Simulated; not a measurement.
Base system: GeAs (space group C2/m, No. 12; the known layered phase of the SiAs type; the Cartesian y axis lies in the plane of the layers).

```
GeAs
1.0
    7.61530    -1.91200     0.00000
    7.61530     1.91200     0.00000
   -1.52281     0.00000     9.26870
Ge As
6 6
Cartesian
  8.12500   0.00000   8.58604
  5.58280   0.00000   0.68265
 10.19270   0.00000   7.26818
  3.51510   0.00000   2.00052
  0.15830   0.00000   5.45920
 13.54949   0.00000   3.80949
 -0.82292   0.00000   7.74939
 14.53071   0.00000   1.51931
  4.12390   0.00000   7.48501
  9.58389   0.00000   1.78368
  9.28178   0.00000   4.98651
  4.42601   0.00000   4.28218
```

Level of theory: PBEsol, without spin-orbit coupling.

Base values:

The shortest interatomic distance comes out as 2.452 Å.

Perturbation: cell and atoms relaxed at a pressure of 3 GPa.

Predict the new shortest interatomic distance.

The shortest interatomic distance falls by 0.028 Å to 2.424 Å.

Load acts through the strain it causes; cell and atoms are relaxed under it. Whether these cells are dynamically stable was not tested. No dispersion term is included in the PBEsol runs.
